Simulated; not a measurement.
Thickness series in Mg

Base system: Mg in the hcp (Mg type) structure (space group P6_3/mmc, No. 194; a = 3.1745 Å, c = 5.1850 Å). Axes: x lies along a and z along c of the hexagonal cell.

Free-standing slabs (1 atom(s) a layer) normal to the z axis with 15 Å of vacuum; in-plane cell held at bulk.

All numbers come from r2SCAN, without spin-orbit coupling, earlier PAW set.

Notes on the quantities. excess energy per area of both faces: slab less bulk energy over the cell's area: twice a surface energy; uncertain by up to 0.1 J/m².

```csv
change,excess energy per area of both faces,thickness between the outermost nuclei,shortest interatomic distance
base,–,–,5.999 bohr
1 layer,–,–,5.999 bohr
2 layers,1.30 J/m²,2.62 Å,5.999 bohr
3 layers,[?],5.18 Å,5.999 bohr
4 layers,1.2 J/m²,7.85 Å,5.999 bohr
5 layers,1.2 J/m²,10.40 Å,5.999 bohr
6 layers,1.2 J/m²,12.98 Å,[?]
7 layers,1.2 J/m²,15.55 Å,5.983 bohr
```

### Question
Complete the table.

### Answer

- 3 layers, excess energy per area of both faces: 1.26 J/m²
- 6 layers, shortest interatomic distance: 5.988 bohr

Slab and bulk use different k-meshes, which limits the precision of the excess energy. Whether these cells are dynamically stable was not tested.
